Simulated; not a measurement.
```
CELL_PARAMETERS angstrom
      3.76559     0.00000     0.00000
     -1.88279     3.26109     0.00000
      0.00000     0.00000    63.96891
ATOMIC_POSITIONS crystal
  La 0.00000 0.00000 0.99971
  La 0.66667 0.33333 0.04773
  La 0.33333 0.66667 0.09469
  La 0.00000 0.00000 0.14264
  La 0.33333 0.66667 0.19058
  La 0.00000 0.00000 0.23869
  La 0.33333 0.66667 0.28595
  La 0.66667 0.33333 0.33304
  La 0.33333 0.66667 0.38106
  La 0.00000 0.00000 0.42803
  La 0.66667 0.33333 0.47598
  La 0.00000 0.00000 0.52391
  La 0.66667 0.33333 0.57203
  La 0.00000 0.00000 0.61928
  La 0.33333 0.66667 0.66638
  La 0.00000 0.00000 0.71440
  La 0.66667 0.33333 0.76136
  La 0.33333 0.66667 0.80931
  La 0.66667 0.33333 0.85725
  La 0.33333 0.66667 0.90536
  La 0.66667 0.33333 0.95262
```

Calculation: PBE (plane waves to 420 eV, PAW). Scalar-relativistic, without spin–orbit coupling. Its k-point mesh 27×27×2, Fermi–Dirac width 0.1 eV.

Which polytype is this, and how does it compare with the cubic form?

La 21R (hcchhhc), stacking ACBABABCBACACABACBCBC, hexagonality 57 %, space group R3m (a stacking that need not occur in nature); +6 meV/atom against 3C, layer spacing over a = 0.8089 (ideal 0.8165).
